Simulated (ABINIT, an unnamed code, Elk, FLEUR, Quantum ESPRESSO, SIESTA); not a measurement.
## CdSe (F-43m, 2 atoms in the cell) computed with different codes at matched settings

Self-consistent single point.

```xyz
2
Lattice="0.0000 3.0420 3.0420 3.0420 0.0000 3.0420 3.0420 3.0420 0.0000" Properties=species:S:1:pos:R:3 pbc="T T T"
Cd     0.0000     0.0000     0.0000
Se     4.5630     4.5630     4.5630
```

Shared settings, as the unnamed code writes them: kpoints.mp_grid.grid = 6 6 6; magnetization.spin_orbit = true; scf.occupations.method = fixed. Potentials and cutoffs stand in the table.

```tsv
code	model	pressure (GPa)	gap on the mesh (eV)	cutoff
SIESTA	GGA PBE with spin-orbit coupling, numerical atomic orbitals DZP, PseudoDojo PBE fully relativistic norm-conserving potentials (rewritten from UPF to PSML)	–	0.707	grid 300 Ry
unnamed code	PBE with spin-orbit coupling, PAW files	2.76	0.486	default
FLEUR	PBE, all-electron FLAPW (FLEUR), scalar-relativistic valence with spin-orbit coupling in second variation	–	0.485	Kmax 4 1/bohr
Quantum ESPRESSO	PBE, spin-orbit coupling, PseudoDojo fully relativistic norm-conserving (PBE) pseudopotentials	2.85	0.486	105 Ry
ABINIT	PBE, spin-orbit coupling, PAW (JTH v2.0 PBE PAW)	2.75	0.480	20 Ha
Elk	PBE, spin-orbit coupling in second variation, all-electron FP-LAPW, Elk's shipped species files, APW+lo basis with extra local orbitals	–	0.450	rgkmax 7.5
```

A dash marks a value that a program does not give, or that is left out as unsure.

Gaps are read on the mesh.

The spread over the programs that give each value: gap on the mesh within 0.257 eV.

SIESTA uses small atom-centred bases, whose incompleteness enters pressures, forces and empty levels differently from a plane-wave cutoff. FLEUR and Elk treat all electrons, but the usual bases taken here (sphere radii, linearisation, local orbitals, empty states) were not tested for convergence, so the values are no reference for the others. In the gap, SIESTA (by 0.221) lies more than 0.12 eV from the median of the plane-wave programs.

The starting cell comes from a database of computed structures (which also holds hypothetical and non-ambient phases and stackings), without a prior relaxation at this level. Its lattice was rescaled by a random factor within 2.5 % of one.

Keys are those of the unnamed code.
